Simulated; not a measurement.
A structure of TiSe2 on CaF2-ML (TiSe2 octahedral (1T); with F of the lower layer towards Se of the upper; CaF2-ML a predicted or substrate-bound sheet, here free; layers strained to one cell) off equilibrium:

```xyz
6
Lattice="3.5918 0.0000 0.0000 -1.7959 3.1106 0.0000 0.0000 0.0000 26.1000" Properties=species:S:1:pos:R:3 pbc="T T T"
F      1.7959     1.0369     9.0000
Ca     0.0000     0.0000     9.9500
F      0.0000     2.0737    10.9000
Se     0.0000     2.0737    14.0000
Ti     0.0000     0.0000    15.5500
Se     1.7959     1.0369    17.1000
```

Computed with PBE (plane waves to 420 eV, PAW). Scalar-relativistic, without spin–orbit coupling; the runs are not spin-polarised. Its k-point mesh 15×15×1, Fermi–Dirac width 0.05 eV. A dipole correction is on.

Task: What forces act on the atoms (eV/Å, in the order given)?

Result: 
```
atom     Fx     Fy      Fz
----  -----  -----  ------
F1    0.000  0.000  -0.089
Ca2   0.000  0.000  -0.013
F3    0.000  0.000  -0.099
Se4   0.000  0.000   0.424
Ti5   0.000  0.000  -0.008
Se6   0.000  0.000  -0.215
```
